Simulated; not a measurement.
Start of a relaxation of hcp Mg (1 0 0) on wurtzite ZnO (1 0 0) (film strained to the substrate, started from cuts of the bulks and a machine-learned relaxation; slabs Zn10O10 and Mg8, which can lie off the formulas), prepared with a machine-learned potential:…

```yaml
crystal:
  lattice:
    - [5.29379, 0.00000, 0.01321]
    - [0.00000, 3.27949, -0.00166]
    - [-0.36159, 0.25589, 25.28625]
  atoms:
    - { symbol: Zn, position: [0.56249, 0.46187, 0.06671] }
    - { symbol: Zn, position: [0.05605, 0.96772, 0.01680] }
    - { symbol: O, position: [0.94013, 0.46447, 0.06080] }
    - { symbol: O, position: [0.43407, 0.96550, 0.03012] }
    - { symbol: Zn, position: [0.55844, 0.95798, 0.17819] }
    - { symbol: Zn, position: [0.05812, 0.46141, 0.13676] }
    - { symbol: O, position: [0.93743, 0.95857, 0.17478] }
    - { symbol: O, position: [0.43619, 0.46083, 0.14074] }
    - { symbol: Zn, position: [0.56334, 0.45142, 0.29090] }
    - { symbol: Zn, position: [0.06112, 0.95450, 0.25008] }
    - { symbol: O, position: [0.94212, 0.45169, 0.28783] }
    - { symbol: O, position: [0.44018, 0.95430, 0.25307] }
    - { symbol: Zn, position: [0.57266, 0.94475, 0.40434] }
    - { symbol: Zn, position: [0.06935, 0.44657, 0.36257] }
    - { symbol: O, position: [0.95032, 0.94383, 0.40015] }
    - { symbol: O, position: [0.44823, 0.44750, 0.36621] }
    - { symbol: Zn, position: [0.57937, 0.43723, 0.52434] }
    - { symbol: Zn, position: [0.08355, 0.93259, 0.47400] }
    - { symbol: O, position: [0.95642, 0.43240, 0.51024] }
    - { symbol: O, position: [0.46147, 0.93996, 0.48017] }
    - { symbol: Mg, position: [0.62423, 0.31735, 0.64506] }
    - { symbol: Mg, position: [0.11511, 0.35778, 0.57928] }
    - { symbol: Mg, position: [0.63500, 0.81215, 0.75156] }
    - { symbol: Mg, position: [0.13083, 0.82796, 0.68277] }
    - { symbol: Mg, position: [0.61676, 0.33268, 0.85661] }
    - { symbol: Mg, position: [0.13013, 0.30525, 0.78955] }
    - { symbol: Mg, position: [0.59356, 0.92588, 0.96167] }
    - { symbol: Mg, position: [0.10116, 0.78801, 0.89847] }
```

Method: PBE (plane waves to 420 eV, PAW). No spin–orbit coupling; the runs are not spin-polarised. Its k-point mesh 6×9×1, Fermi–Dirac width 0.05 eV.

Held fixed: cell quantities a, b, gamma; free forces relaxed under 0.04 eV/Å.

### Question
What does it relax into, and how much energy is released?

### Answer
The energy falls by 0.179 eV, and the end has space group P1.

```yaml
crystal:
  lattice:
    - [5.29363, 0.00002, 0.04313]
    - [0.00001, 3.27949, -0.00298]
    - [-0.21856, 0.24570, 25.23439]
  atoms:
    - { symbol: Zn, position: [0.58626, 0.44238, 0.06770] }
    - { symbol: Zn, position: [0.07937, 0.94152, 0.01961] }
    - { symbol: O, position: [0.96409, 0.43800, 0.06124] }
    - { symbol: O, position: [0.45818, 0.94509, 0.03065] }
    - { symbol: Zn, position: [0.58442, 0.93426, 0.17843] }
    - { symbol: Zn, position: [0.08304, 0.43576, 0.13700] }
    - { symbol: O, position: [0.96301, 0.93316, 0.17513] }
    - { symbol: O, position: [0.46167, 0.43694, 0.14124] }
    - { symbol: Zn, position: [0.58307, 0.42667, 0.29062] }
    - { symbol: Zn, position: [0.08314, 0.92918, 0.25035] }
    - { symbol: O, position: [0.96193, 0.42662, 0.28788] }
    - { symbol: O, position: [0.46200, 0.92920, 0.25304] }
    - { symbol: Zn, position: [0.58264, 0.91847, 0.40400] }
    - { symbol: Zn, position: [0.08417, 0.42163, 0.36252] }
    - { symbol: O, position: [0.96128, 0.91923, 0.39966] }
    - { symbol: O, position: [0.46276, 0.42097, 0.36581] }
    - { symbol: Zn, position: [0.57904, 0.40883, 0.52140] }
    - { symbol: Zn, position: [0.08587, 0.91363, 0.47322] }
    - { symbol: O, position: [0.95765, 0.41123, 0.51021] }
    - { symbol: O, position: [0.46367, 0.91157, 0.47974] }
    - { symbol: Mg, position: [0.57776, 0.38629, 0.64093] }
    - { symbol: Mg, position: [0.09666, 0.40877, 0.58095] }
    - { symbol: Mg, position: [0.56486, 0.89206, 0.75056] }
    - { symbol: Mg, position: [0.06710, 0.89065, 0.68416] }
    - { symbol: Mg, position: [0.56650, 0.40780, 0.85632] }
    - { symbol: Mg, position: [0.06467, 0.37440, 0.79042] }
    - { symbol: Mg, position: [0.59642, 0.95607, 0.95989] }
    - { symbol: Mg, position: [0.07661, 0.84179, 0.90111] }
```
